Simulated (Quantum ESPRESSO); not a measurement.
Output of a Quantum ESPRESSO run (abridged):

```
     G-vector sticks info
     --------------------
     sticks:   dense  smooth     PW     G-vecs:    dense   smooth      PW
     Sum        1841    1477    431                49549    35489    5569

     bravais-lattice index     =            8
     lattice parameter (alat)  =      11.1363  a.u.
     unit-cell volume          =    1037.7529 (a.u.)^3
     number of atoms/cell      =            8
     number of atomic types    =            2
     number of electrons       =        80.00
     number of Kohn-Sham states=           48
     kinetic-energy cutoff     =      40.0000  Ry
     charge density cutoff     =     200.0000  Ry
     scf convergence threshold =      1.0E-10
     mixing beta               =       0.7000
     number of iterations used =            8  plain     mixing
     Exchange-correlation= SLA  PW   PSX  PSC
                           (   1   4  10   8   0   0   0)

     crystal axes: (cart. coord. in units of alat)
               a(1) = (   1.000000   0.000000   0.000000 )
               a(2) = (   0.000000   0.931666   0.000000 )
               a(3) = (   0.000000   0.000000   0.806503 )

     reciprocal axes: (cart. coord. in units 2 pi/alat)
               b(1) = (  1.000000  0.000000  0.000000 )
               b(2) = (  0.000000  1.073346  0.000000 )
               b(3) = (  0.000000  0.000000  1.239922 )

     ./pb_pbesol_v1.uspp.F.UPF
     Pseudo is Ultrasoft + core correction, Zval = 14.0
     Using radial grid of  899 points,  6 beta functions with:
     Q(r) pseudized with  6 coefficients,  rinner =    1.000   1.000   1.000
                                                       1.000   1.000

     ./o_pbesol_v1.2.uspp.F.UPF
     Pseudo is Ultrasoft + core correction, Zval =  6.0
     Using radial grid of  737 points,  5 beta functions with:
     Q(r) pseudized with  8 coefficients,  rinner =    0.900   0.900   0.900
   [... lines left out ...]
         2        Pb     tau(   2) = (  0.7703000  0.0116000  0.7500000  )
         3        Pb     tau(   3) = (  0.2297000  0.5116000  0.7500000  )
         4        Pb     tau(   4) = (  0.7703000  0.4884000  0.2500000  )
         5        O      tau(   5) = (  0.8653000  0.0917000  0.2500000  )
         6        O      tau(   6) = (  0.1347000  0.9083000  0.7500000  )
         7        O      tau(   7) = (  0.8653000  0.4083000  0.7500000  )
         8        O      tau(   8) = (  0.1347000  0.5917000  0.2500000  )

     number of k points=    27  Marzari-Vanderbilt smearing, width (Ry)=  0.0073
                       cart. coord. in units 2pi/alat
        k(    1) = (   0.0000000   0.0000000   0.0000000), wk =   0.0250000
        k(    2) = (   0.0000000   0.0000000   0.2479843), wk =   0.0500000
        k(    3) = (   0.0000000   0.0000000   0.4959687), wk =   0.0500000
   [... 24 lines left out ...]

     Dense  grid:    49549 G-vectors     FFT dimensions: (  54,  48,  48)

     Smooth grid:    35489 G-vectors     FFT dimensions: (  45,  48,  40)

     Initial potential from superposition of free atoms

     starting charge      79.9915, renormalised to      80.0000

     negative rho (up, down):  6.906E-02 0.000E+00
     Self-consistent Calculation

     iteration #  1     ecut=    40.00 Ry     beta= 0.70
     Davidson diagonalization with overlap

---- Real-time Memory Report at c_bands before calling an iterative solver
           204 MiB given to the printing process from OS
           136 MiB allocation reported by mallinfo(arena+hblkhd)
------------------
     ethr =  1.00E-02,  avg # of iterations =  2.0

     negative rho (up, down):  6.355E-02 0.000E+00

     total energy              =    -783.07169765 Ry
     estimated scf accuracy    <       2.57994209 Ry

     iteration #  2     ecut=    40.00 Ry     beta= 0.70
     Davidson diagonalization with overlap

---- Real-time Memory Report at c_bands before calling an iterative solver
           312 MiB given to the printing process from OS
           152 MiB allocation reported by mallinfo(arena+hblkhd)
------------------
     ethr =  3.22E-03,  avg # of iterations =  4.2

     negative rho (up, down):  6.837E-02 0.000E+00

     total energy              =    -781.90072116 Ry
   [... lines left out ...]
     estimated scf accuracy    <       0.18705171 Ry

   [... 13 blocks of this kind left out ...]

     iteration # 17     ecut=    40.00 Ry     beta= 0.70
     Davidson diagonalization with overlap

---- Real-time Memory Report at c_bands before calling an iterative solver
           327 MiB given to the printing process from OS
           165 MiB allocation reported by mallinfo(arena+hblkhd)
------------------
     ethr =  4.03E-13,  avg # of iterations =  5.7

     negative rho (up, down):  6.798E-02 0.000E+00

     total energy              =    -784.53106815 Ry
     estimated scf accuracy    <          2.1E-10 Ry

     iteration # 18     ecut=    40.00 Ry     beta= 0.70
     Davidson diagonalization with overlap

---- Real-time Memory Report at c_bands before calling an iterative solver
           327 MiB given to the printing process from OS
           165 MiB allocation reported by mallinfo(arena+hblkhd)
------------------
     ethr =  2.66E-13,  avg # of iterations =  4.0

     negative rho (up, down):  6.798E-02 0.000E+00
     End of self-consistent calculation

          k = 0.0000 0.0000 0.0000 (  4441 PWs)   bands (ev):

    -9.2046  -9.0888  -8.9831  -8.8815  -7.0419  -6.9802  -6.9757  -6.9735
    -6.9342  -6.8945  -6.8831  -6.8309  -6.8045  -6.7874  -6.7470  -6.7404
    -6.7231  -6.7184  -6.7091  -6.6876  -6.6677  -5.6367  -5.6150  -5.5446
     1.4862   1.9077   2.2703   2.9166   3.7863   4.4082   4.4242   5.5648
     5.8204   6.3825   6.4867   6.5035   7.1295   7.1527   8.0306   8.3874
    11.7504  12.2754  12.9354  13.7213  13.8786  14.4595  15.5533  15.5938

     occupation numbers
     1.0000   1.0000   1.0000   1.0000   1.0000   1.0000   1.0000   1.0000
     1.0000   1.0000   1.0000   1.0000   1.0000   1.0000   1.0000   1.0000
     1.0000   1.0000   1.0000   1.0000   1.0000   1.0000   1.0000   1.0000
     1.0000   1.0000   1.0000   1.0000   1.0000   1.0000   1.0000   1.0000
     1.0000   1.0000   1.0000   1.0000   1.0000   1.0000   1.0000   1.0000
     0.0000   0.0000   0.0000   0.0000   0.0000   0.0000   0.0000   0.0000

          k = 0.0000 0.0000 0.2480 (  4446 PWs)   bands (ev):

    -9.1172  -9.0379  -8.9495  -8.8579  -7.0149  -6.9674  -6.9658  -6.9521
    -6.9182  -6.8894  -6.8839  -6.8360  -6.8097  -6.7997  -6.7617  -6.7498
    -6.7314  -6.7252  -6.7206  -6.7196  -6.6588  -5.7510  -5.6622  -5.6449
     1.2499   1.5089   2.1779   2.2410   4.4673   4.4982   4.9341   6.0572
     6.1403   6.2993   6.3866   6.5899   7.0725   7.6979   7.7500   8.3833
    11.8408  12.5292  12.7615  13.5754  13.9164  14.1935  14.6455  15.4725

     occupation numbers
     1.0000   1.0000   1.0000   1.0000   1.0000   1.0000   1.0000   1.0000
     1.0000   1.0000   1.0000   1.0000   1.0000   1.0000   1.0000   1.0000
     1.0000   1.0000   1.0000   1.0000   1.0000   1.0000   1.0000   1.0000
     1.0000   1.0000   1.0000   1.0000   1.0000   1.0000   1.0000   1.0000
     1.0000   1.0000   1.0000   1.0000   1.0000   1.0000   1.0000   1.0000
     0.0000   0.0000   0.0000   0.0000   0.0000   0.0000   0.0000   0.0000

   [... 25 blocks of this kind left out ...]

     the Fermi energy is     9.8942 ev

!    total energy              =    -784.53106815 Ry
   [... lines left out ...]
     hartree contribution      =     165.11979610 Ry
     xc contribution           =    -281.11500096 Ry
     ewald contribution        =    -458.30364838 Ry

     convergence has been achieved in  18 iterations

     negative rho (up, down):  6.798E-02 0.000E+00

     Forces acting on atoms (cartesian axes, Ry/au):

     atom    1 type  1   force =     0.00249165    0.00094847   -0.00000000
     atom    2 type  1   force =    -0.00249165   -0.00094847    0.00000000
     atom    3 type  1   force =     0.00249165   -0.00094847    0.00000000
     atom    4 type  1   force =    -0.00249165    0.00094847    0.00000000
     atom    5 type  2   force =    -0.00358102   -0.00181496    0.00000000
     atom    6 type  2   force =     0.00358102    0.00181496   -0.00000000
     atom    7 type  2   force =    -0.00358102    0.00181496    0.00000000
     atom    8 type  2   force =     0.00358102   -0.00181496    0.00000000

     Total force =     0.009639     Total SCF correction =     0.000006

     negative rho (up, down):  6.798E-02 0.000E+00
          total   stress  (Ry/bohr**3)                   (kbar)     P=        2.16
   0.00005338   0.00000000   0.00000000            7.85        0.00        0.00
   0.00000000   0.00004240   0.00000000            0.00        6.24        0.00
   0.00000000   0.00000000  -0.00005176            0.00        0.00       -7.61

   JOB DONE.
```

Q: Write an input that gives this output.

A: Other spellings and defaults could give the same log, and not every line can be read from it. The input that was run (DFT, PBEsol, plane waves, GBRV 1.5 ultrasoft (PBESOL) pseudopotentials):

```fortran
&CONTROL
  calculation = 'scf'
  outdir = './out'
  pseudo_dir = './'
  verbosity = 'high'
  tprnfor = .true.
  tstress = .true.
/
&SYSTEM
  ibrav = 8
  celldm(1) = 11.1363450250
  celldm(2) = 0.931665846498
  celldm(3) = 0.806502519896
  nat = 8
  ntyp = 2
  ecutwfc = 40
  ecutrho = 200
  occupations = 'smearing'
  smearing = 'cold'
  degauss = 0.0073499
/
&ELECTRONS
  conv_thr = 1.0d-10
  mixing_beta = 0.7
/
ATOMIC_SPECIES
Pb   207.2000  pb_pbesol_v1.uspp.F.UPF
O     15.9990  o_pbesol_v1.2.uspp.F.UPF
ATOMIC_POSITIONS {crystal}
Pb    0.2297000000    0.9884000000    0.2500000000
Pb    0.7703000000    0.0116000000    0.7500000000
Pb    0.2297000000    0.5116000000    0.7500000000
Pb    0.7703000000    0.4884000000    0.2500000000
O     0.8653000000    0.0917000000    0.2500000000
O     0.1347000000    0.9083000000    0.7500000000
O     0.8653000000    0.4083000000    0.7500000000
O     0.1347000000    0.5917000000    0.2500000000
K_POINTS {automatic}
4 4 5  0 0 0
```

The starting cell comes from a database of published, mostly measured structures (it also holds non-ambient and calculated ones), without a prior relaxation at this level.
